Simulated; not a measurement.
## A computed series for ZrN: response to strain

The reference is ZrN in the rock salt structure (space group Fm-3m, No. 225; relaxed with 0.1 eV smearing).

```
CELL_PARAMETERS angstrom
      0.00000     2.29778     2.29778
      2.29778     0.00000     2.29778
      2.29778     2.29778     0.00000
ATOMIC_POSITIONS crystal
  N  0.00000 0.00000 0.00000
  Zr 0.50000 0.50000 0.50000
```

Cartesian axes are those of the cell as printed.

Strains are applied to the cell and any free atomic positions relax.

The values are results of PBE, without spin-orbit coupling, earlier PAW set, not measurements.

Candidates:
(a) tensor shear ε_xy = +2.93 %
(b) tensor shear ε_yz = −0.89 %
(c) uniaxial strain ε_zz = +5.96 %

Notes on the quantities. energy relative to the base: free energy F.

Q: Order them by energy relative to the base, highest first.

A: (c) uniaxial strain ε_zz = +5.96 % (+56 meV/atom), (a) tensor shear ε_xy = +2.93 % (+16 meV/atom), (b) tensor shear ε_yz = −0.89 % (+1.5 meV/atom)

Whether these cells are dynamically stable was not tested. The final runs are not spin-polarised. An odd electron count without spin: ZrN.
